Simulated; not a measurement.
Na: alloy series

Start from Na in the bcc (W type) structure (space group Im-3m, No. 229; a = 4.222 Å).

The other end (x = 1) is H in the bcc (W type) structure (space group Im-3m, No. 229): 2.93 Å³/atom, gap zero. This is a hypothetical atomic metal: real hydrogen consists of H₂ molecules, which lie far lower in energy.

H replaces a fraction x of Na; each row is one arrangement (x, atoms in the cell, starting space group or random), fully relaxed.

Calculations: r2SCAN (PAW, no spin-orbit coupling).

Notes on the quantities. mixing energy: against bcc Na and the hypothetical bcc H, so a negative value doesn't show stability against Na and H₂ (to 0.01 eV only: unlike meshes or grids); deviation of the volume from the linear: against the linear (Vegard-type) interpolation between the same two ends.

| case | mixing energy | deviation of the volume from the linear | density | shortest interatomic distance |
|---|---|---|---|---|
| base | – | – | 1.01 g/cm³ | 3.656 Å |
| x(H) = 0.25, 4 atoms, P4/mmm | -0.32 eV/atom | -18.1 % | 1.23 g/cm³ | 2.708 Å |
| x(H) = 0.5, 4 atoms, Imma | -0.84 eV/atom | -17.2 % | 1.19 g/cm³ | 2.271 Å |
| x(H) = 0.75, 4 atoms, R-3m | -0.22 eV/atom | -28.6 % | 1.30 g/cm³ | 2.023 Å |

These are small ordered cells, not random alloys; other orderings at the same x differ. The cell at x = 0.5 is not the rock-salt structure of real NaH. No symmetry-breaking start was tried, so stability is untested.
